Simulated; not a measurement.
## Stackings of TaSe2 on WTe2

Shifts are of the upper layer in fractions of its own cell; each row is held in its registry by symmetry or ends near it. The vacuum step is the top level less the bottom one. Sheets (WTe2 trigonal-prismatic (1H), a metastable form; TaSe2 trigonal-prismatic (1H); layers strained to one cell).

The numbers are results of PBE+D3(BJ) (plane waves to 420 eV, PAW), not measurements. Spin–orbit coupling is left out; the runs are not spin-polarised; with elements this heavy it can move edges by tenths of an eV. A dipole correction is on.

```tsv
registry and contact	space group	spacing (Å)	energy over the lowest (meV/Å²)	vacuum step (eV)
antiparallel, no shift; facing atoms over hollows or bridges	P3m1	3.09	0.9	+0.75
antiparallel, shifted by (2/3,1/3); facing atoms over hollows or bridges	P3m1	3.06	…	+0.84
parallel, no shift; facing Se atop Te	P3m1	3.72	13.7	+0.81
parallel, shifted by (1/3,2/3); facing atoms over hollows or bridges	P3m1	3.08	1.7	+0.77
parallel, shifted by (2/3,1/3); facing atoms over hollows or bridges	P3m1	3.02	0.0	+0.78
```

Fill in the missing entries.


- antiparallel, shifted by (2/3,1/3); facing atoms over hollows or bridges, energy over the lowest (meV/Å²): 2.2
